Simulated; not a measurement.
The reference is TiC in the rock salt structure (space group Fm-3m, No. 225; relaxed with 0.1 eV smearing).

```xyz
2
Lattice="0.0000 2.1665 2.1665 2.1665 0.0000 2.1665 2.1665 2.1665 0.0000" Properties=species:S:1:pos:R:3 pbc="T T T"
Ti     0.0000     0.0000     0.0000
C      2.1665     2.1665     2.1665
```

Cartesian axes are those of the cell as printed.

Computed with PBE (PAW, without spin-orbit coupling).

Strains are applied to the cell and any free atomic positions relax.

One change was made to it. Results:

```csv
quantity,base,after
"pressure (mean of the normal stresses, compression positive)",0.0 GPa,-2.4 GPa
energy relative to the base (free energy F),0 meV/atom,+1.6 meV/atom
```

Question: Which of these changes matches the shifts?
A. uniaxial strain ε_zz = +0.50 %
B. uniaxial strain ε_zz = +1.00 %
C. uniaxial strain ε_zz = −0.50 %
D. uniaxial strain ε_zz = −2.50 %
E. uniaxial strain ε_zz = +2.50 %

Answer: B, uniaxial strain ε_zz = +1.00 %. For comparison, the pressure in the other runs: uniaxial strain ε_zz = +2.50 % gives -5.6 GPa; uniaxial strain ε_zz = −2.50 % gives 7.0 GPa; uniaxial strain ε_zz = +0.50 % gives -1.2 GPa; uniaxial strain ε_zz = −0.50 % gives 1.3 GPa.

Whether these cells are dynamically stable was not tested. The final runs are not spin-polarised.
